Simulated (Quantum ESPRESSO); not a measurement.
## One base run on Mg₁₆Al₁₂Bi (R3m, 29 atoms in the cell) and variants with one or two settings moved

```yaml
crystal:
  lattice:
    - [7.60702, 4.39192, 3.18119]
    - [-7.60702, 4.39192, 3.18119]
    - [0.00000, -8.78383, 3.18119]
  atoms:
    - { symbol: Mg, position: [0.68430, 0.28728, 0.68430] }
    - { symbol: Mg, position: [0.68430, 0.68430, 0.28728] }
    - { symbol: Mg, position: [0.28728, 0.68430, 0.68430] }
    - { symbol: Mg, position: [0.39316, 0.70915, 0.39316] }
    - { symbol: Mg, position: [0.39316, 0.39316, 0.70915] }
    - { symbol: Mg, position: [0.70915, 0.39316, 0.39316] }
    - { symbol: Mg, position: [0.00363, 0.00363, 0.00363] }
    - { symbol: Mg, position: [0.99950, 0.34708, 0.99950] }
    - { symbol: Mg, position: [0.99950, 0.99950, 0.34708] }
    - { symbol: Mg, position: [0.34708, 0.99950, 0.99950] }
    - { symbol: Mg, position: [0.31847, 0.00170, 0.59816] }
    - { symbol: Mg, position: [0.59816, 0.31847, 0.00170] }
    - { symbol: Mg, position: [0.00170, 0.59816, 0.31847] }
    - { symbol: Mg, position: [0.59816, 0.00170, 0.31847] }
    - { symbol: Mg, position: [0.00170, 0.31847, 0.59816] }
    - { symbol: Mg, position: [0.31847, 0.59816, 0.00170] }
    - { symbol: Al, position: [0.18251, 0.81638, 0.18251] }
    - { symbol: Al, position: [0.18251, 0.18251, 0.81638] }
    - { symbol: Al, position: [0.81638, 0.18251, 0.18251] }
    - { symbol: Al, position: [0.36198, 0.17427, 0.36198] }
    - { symbol: Al, position: [0.36198, 0.36198, 0.17427] }
    - { symbol: Al, position: [0.17427, 0.36198, 0.36198] }
    - { symbol: Al, position: [0.63257, 0.00947, 0.81971] }
    - { symbol: Al, position: [0.81971, 0.63257, 0.00947] }
    - { symbol: Al, position: [0.00947, 0.81971, 0.63257] }
    - { symbol: Al, position: [0.81971, 0.00947, 0.63257] }
    - { symbol: Al, position: [0.00947, 0.63257, 0.81971] }
    - { symbol: Al, position: [0.63257, 0.81971, 0.00947] }
    - { symbol: Bi, position: [0.65914, 0.65914, 0.65914] }
```

Base run A: PBEsol, SSSP 1.1.2 efficiency (PBE) pseudopotentials (Quantum ESPRESSO 7.5), self-consistent single point.

Its settings: ecutwfc = 40 Ry; ecutrho = 320 Ry; occupations = smearing; smearing = gaussian; degauss = 0.019992 Ry; input_dft = pbesol; K_POINTS = automatic 3 3 3 0 0 0; conv_thr = 1e-10 Ry; mixing_beta = 0.7.

The starting cell comes from a database of computed structures (which also holds hypothetical and non-ambient phases and stackings), without a prior relaxation at this level. Its lattice was rescaled by a random factor within 2.5 % of one. In the base run, with a pressure of about -4 GPa the cell is away from its equilibrium volume at this level.

ΔF is the free energy per atom less that of run A. 

Run A gave: pressure (GPa) -4.03; largest force (eV/Å) 0.094.

Runs:
- B: degauss = 0.0036749 Ry
- C: degauss = 0.0073499 Ry

Problem. What does run B change against A?

Solution. The free energy rises by 6.5 meV/atom, the pressure moves little (-4.03 to -4.04 GPa) and the largest force goes from 0.094 to 0.115 eV/Å.

Problem. What does run C change against A?

Solution. The free energy goes up by 5.9 meV/atom, the pressure moves little (-4.03 to -4.04 GPa) and the largest force goes from 0.094 to 0.103 eV/Å.

| run | ΔF (meV/atom) | pressure (GPa) | largest force (eV/Å) |
|---|---|---|---|
| A | 0.00 | -4.03 | 0.094 |
| B | 6.5 | -4.04 | 0.115 |
| C | 5.9 | -4.04 | 0.103 |
